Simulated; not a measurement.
Worked example: self-consistent single point of FeRh (P4mm, 2 atoms in the cell) in the unnamed code.

Level of theory: LDA (PW92), default PAW files made with PBE (plane waves; the unnamed code).

```yaml
crystal:
  lattice:
    - [3.00705, 0.00000, 0.00000]
    - [0.00000, 3.00705, 0.00000]
    - [0.00000, 0.00000, 3.00705]
  atoms:
    - { symbol: Fe, position: [0.00000, 0.00000, 0.01663], spin: 4.0 }
    - { symbol: Rh, position: [0.50000, 0.50000, 0.50000], spin: 1.0 }
```
(The spins are starting values, not results.)

Reference input (self-consistent single point, DFT, LDA (PW92), plane waves, default PAW files made with PBE): basis.ecutwfc = 420 eV; kpoints.mp_grid.grid = 9 9 9; hamiltonian.xc = lda; hamiltonian.pseudopotentials = {kind: paw} (the program's default PAW files); magnetization.spin_polarized = true; scf.occupations.method = gaussian; scf.occupations.width = 0.1 eV. This run's input differs from it in these lines:

Unnamed-code input:
```diff
@@ -10,3 +10,3 @@
 basis:
-  ecutwfc: 420.0
+  ecutwfc: 1010.0
 kpoints:
```

Log, with long lists cut:

```
SCF iter   1: F=—  HF=-10699.174411 eV  |F-HF|=—  |Δ(HF+E_count)|=         —  Δρ=6.36e-2 (↑6.23e-2 ↓6.36e-2)  dr2=3.02e0  dr2_m=2.90e-1  M=4.261 μB ∫|m|=4.270 μB  β_m=0.30  ethr=3.10e-3  ⟨swp⟩=4.9  Hψ=13355  notcnv=0
Mixer restart at iter 1: flushing history
all-band conjugate gradients solve this SCF's bands
preconditioner: auto → none
   [... lines left out ...]
SCF iter  10: F=—  HF=-10698.270905 eV  |F-HF|=—  |Δ(HF+E_count)|=   1.73e-7  Δρ=1.14e-5 (↑4.25e-6 ↓1.14e-5)  dr2=6.36e-8  dr2_m=7.67e-9  M=4.274 μB ∫|m|=4.314 μB  β_m=0.86  ethr=2.36e-10  ⟨swp⟩=2.1  Hψ=5771  notcnv=0  defer=170
SCF iter  11: F=-10698.270905 eV  HF=-10698.270905 eV  |F-HF|=3.18e-9  |Δ(HF+E_count)|=   5.39e-9  Δρ=2.16e-6 (↑9.93e-7 ↓2.16e-6)  dr2=3.60e-9  dr2_m=9.18e-11  M=4.274 μB ∫|m|=4.315 μB  ethr=1.93e-10  ⟨swp⟩=5.1  Hψ=12136  notcnv=0
SCF 1 converged in 11 iterations: F = -10698.270905 eV  dr2 = 3.60e-9
the search or the solves at the SCF's close seem to have found levels that the self-consistency loop had missed (the run counts 1) …
Magnetization: 4.2741 μB (18.6370 up, 14.3630 down)
Absolute magnetization: 4.3145 μB (∫|ρ↑−ρ↓|, with the PAW one-centre terms)
Spin contamination: 0.0403 ħ² per cell (⟨S²⟩ above its minimum at these occupations)
Per-site moments (μB) at R_I (Å): [(3.173410838976382, 1.0624502827590976), (1.0352668187994731, 1.0624502827590976)]
Free energy (F): -10698.270905 eV
Internal energy: -10698.260854 eV  (E = F + TS)
E sigma→0 (E₀):  -10698.265879 eV
Entropy (-TS):   -0.010051 eV (-5.026 meV/atom)
   [... lines left out ...]
Fermi energy:    18.756370 eV
   [... lines left out ...]
  atom   2  Rh     0.00000000     0.00000000     0.19549887
--- Stress (GPa, compression-positive) ---
      -14.346964       0.000000       0.000000
        0.000000     -14.346964       0.000000
        0.000000       0.000000     -14.400363
  P = ⅓ Tr σ = -14.3648 GPa (-143.648 kbar)
  The stress holds the Pulay correction. Without it, at fixed plane waves, as pw.x and ABINIT print it: P = -14.3673 GPa
```

The run converged in 11 iterations. Against the reference run the free energy drops by 2.1 meV/atom, the pressure hardly changes (-14.35 to -14.36 GPa), the largest force moves little (0.196 to 0.195 eV/Å) and the size of the net moment stays at 2.14 μB/atom.

The starting cell comes from a database of computed structures (which also holds hypothetical and non-ambient phases and stackings), without a prior relaxation at this level. Its lattice was rescaled by up to half a per cent. One atom was moved a little off its site on purpose. The run is ferromagnetic, as started. FeRh's low-temperature order is antiferromagnetic, with opposite moments on neighbouring Fe atoms, which this cell with one Fe atom can't hold. The unnamed code's pressure includes its estimate of the finite-basis (Pulay) stress.

Cost on one core of a shared machine: roughly 50 s.
